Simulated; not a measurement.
A structure of silicene on silicene (facing Si atop Si, held by symmetry; silicene a predicted or substrate-bound sheet, here free) off equilibrium:

```
CELL_PARAMETERS angstrom
      3.84708     0.00000     0.00000
     -1.92354     3.33167     0.00000
      0.00000     0.00000    22.43000
ATOMIC_POSITIONS crystal
  Si 0.33333 0.66667 0.40125
  Si 0.66667 0.33333 0.42086
  Si 0.66667 0.33333 0.57914
  Si 0.33333 0.66667 0.59875
```

The numbers are results of PBE+D3(BJ) (plane waves to 420 eV, PAW), not measurements. No spin–orbit coupling. Its k-point mesh 12×12×1, Fermi–Dirac width 0.05 eV. A dipole correction is on.

Task: What forces act on the atoms (eV/Å, in the order given)?

Result: 
| atom | Fx | Fy | Fz |
|---|---|---|---|
| Si1 | 0.000 | 0.000 | -0.161 |
| Si2 | 0.000 | 0.000 | 0.369 |
| Si3 | 0.000 | 0.000 | -0.369 |
| Si4 | 0.000 | 0.000 | 0.161 |
